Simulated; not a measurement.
```yaml
crystal:
  lattice:
    - [0.00000, 3.07531, 3.07531]
    - [3.07531, 0.00000, 3.07531]
    - [3.07531, 3.07531, 0.00000]
  atoms:
    - { symbol: In, position: [0.00000, 0.00000, 0.00000] }
    - { symbol: As, position: [0.25000, 0.25000, 0.25000] }
```

These are r2SCAN with spin-orbit coupling, rigid bands (plane waves, PAW) values and carry that method's errors. Condition of this run: hydrostatic pressure of -1.6 GPa (compression positive) (the target of the relaxation). Geometry: cell and atoms relaxed with PBEsol, then loaded as said.

Is this a good metal at this level?

No. No gap is resolved, and few carriers conduct, as in a semimetal or a zero-gap semiconductor. N(E_F) = 0.00157 states/eV a cell at 300 K and the Drude plasma energy along the best axis is 0.145 eV, tens of times under that of a simple or noble metal. Real InAs at ambient pressure is a narrow-gap semiconductor, and semilocal functionals such as r2SCAN underestimate its gap.
